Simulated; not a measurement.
**ZnO-ML (1×1) on WSSe (1×1), started at antiparallel, shifted by (2/3,1/3) (WSSe trigonal-prismatic (1H); facing atoms over hollows or bridges; ZnO-ML a predicted or substrate-bound sheet, here free; layers strained to one cell)**

Levels used, each named beside its values: PBE+D3(BJ) (plane waves to 420 eV, PAW); PBE+D3(BJ) with spin-orbit coupling (plane waves to 420 eV, PAW); HSE06 (plane waves to 420 eV, PAW). Geometries and values that name no level are of the first. Values not marked SOC have no spin–orbit coupling. Its k-point mesh 12×12×1, Fermi–Dirac width 0.01 eV. HSE06 ran on meshes of its own (9×9×1); its edges and gaps are taken over the mesh and over extra points off it, mostly where PBE has its edges. A dipole correction is on.

The gap between facing atomic planes comes out as 3.01 Å and the step of the vacuum level across the stack (top less bottom) is -0.63 eV. The in-plane strain of ZnO-ML against the same sheet relaxed alone comes out as -1.5 %, the interaction energy of the frozen layers is -27.6 meV/Å² and the interaction energy without the D3 term at this geometry is +3.0 meV/Å². The PBE gap over the mesh and listed points off it is 1.78 eV, direct and the valence and conduction edges under the vacuum level of the lower face comes out as 5.75 and 3.97 eV. The HSE06 gap at the same geometry comes out as 2.27 eV and the PBE+SOC gap at the same geometry is 1.47 eV. The valence and conduction offsets, upper less lower, from the shift of the potential inside the sheets is +0.03 and -0.12 eV and the pair of offsets from the separate layers' vacuum levels is +0.15 and 0.00 eV.

```yaml
crystal:
  lattice:
    - [3.22148, 0.00000, 0.00000]
    - [-1.61074, 2.78989, 0.00000]
    - [0.00000, 0.00000, 24.60000]
  atoms:
    - { symbol: S, position: [0.66667, 0.33333, 0.37075] }
    - { symbol: W, position: [0.33333, 0.66667, 0.43348] }
    - { symbol: Se, position: [0.66667, 0.33333, 0.50320] }
    - { symbol: Zn, position: [0.33333, 0.66667, 0.62563] }
    - { symbol: O, position: [0.00000, 0.00000, 0.62709] }
```
